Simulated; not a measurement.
The structure below was relaxed with PBE/PAW, no spin-orbit coupling, at P = −2 GPa.

Space group P2₁/c (No. 14); a = 5.211 Å, b = 5.253 Å, c = 5.405 Å, α = γ = 90.00°, β = 99.77°

```
atom  site  symmetry       x       y       z
----  ----  --------  ------  ------  ------
Zr      4e         1  0.2752  0.0444  0.2103
O       4e         1  0.0634  0.3233  0.3529
O       4e         1  0.5475  0.2565  0.0264
```

**Question.** Write out a cell with all atoms.

**Answer.** 
```xyz
12
Lattice="5.2114 0.0000 0.0000 0.0000 5.2531 0.0000 -0.9172 0.0000 5.3269" Properties=species:S:1:pos:R:3 pbc="T T T"
Zr     1.2413     0.2334     1.1204
Zr     3.5115     2.8599     1.5430
Zr     3.0529     5.0197     4.2065
Zr     0.7827     2.3932     3.7839
O      0.0065     1.6985     1.8801
O      4.7463     4.3250     0.7833
O      4.2877     3.5546     3.4468
O     -0.4521     0.9280     4.5436
O      1.9236     3.9740     2.5230
O      2.8293     1.3475     0.1404
O      2.3707     1.2790     2.8039
O      1.4650     3.9056     5.1865
```
This is the conventional cell.

Relaxations keep the symmetry of their start, so a distortion to a lower symmetry or another phase is not found.
